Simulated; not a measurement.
**P: alloy series**

Take P in the black-P type structure (space group Cmce, No. 64; a = 3.302 Å, b = 10.691 Å, c = 4.467 Å; layered, stacked along the Cartesian y axis) as the base.

The other end (x = 1) is As (space group Cmce, No. 64; a model cell; layered, stacked along the Cartesian y axis): 23.53 Å³/atom, gap zero; this end may not be an ambient phase.

As replaces a fraction x of P; each row is one arrangement (x, atoms in the cell, starting space group or random), fully relaxed.

Method: r2SCAN+rVV10, PAW, 500 eV (without spin-orbit coupling).

Notes on the quantities. deviation of the volume from the linear: Vegard-type) interpolation; mixing energy: to 0.01 eV only: unlike meshes or grids.

| case | shortest interatomic distance | band gap | deviation of the volume from the linear | density | mixing energy |
|---|---|---|---|---|---|
| base | 2.213 Å | zero | – | 2.61 g/cm³ | – |
| x(As) = 0.375, 8 atoms, Pm | ? | 0.20 eV | ? | 3.73 g/cm³ | ? |
| x(As) = 0.5, 8 atoms, Cm | 2.221 Å | 0.07 eV | +0.1 % | 4.06 g/cm³ | +0.03 eV/atom |
| x(As) = 0.75, 8 atoms, P1 | 2.353 Å | zero | +0.2 % | 4.69 g/cm³ | +0.02 eV/atom |

Question: Estimate the withheld entries. The arrangement of the atoms can shift them off a smooth trend.

Answer: 
- x(As) = 0.375, 8 atoms, Pm, shortest interatomic distance: 2.233 Å
- x(As) = 0.375, 8 atoms, Pm, deviation of the volume from the linear: 0.0 %
- x(As) = 0.375, 8 atoms, Pm, mixing energy: +0.04 eV/atom

These are small ordered cells, not random alloys; other orderings at the same x differ. No phonon test of stability was made. All final runs are without spin polarisation. Gaps under 0.05 eV, about the width of the smearing, are given as zero. This is not the structure that As has at room temperature and ambient pressure. The zero or small gap of As3P5, P, AsP and As3P can change with the level of theory. Real black phosphorus is a semiconductor with a small gap, which this level closes.
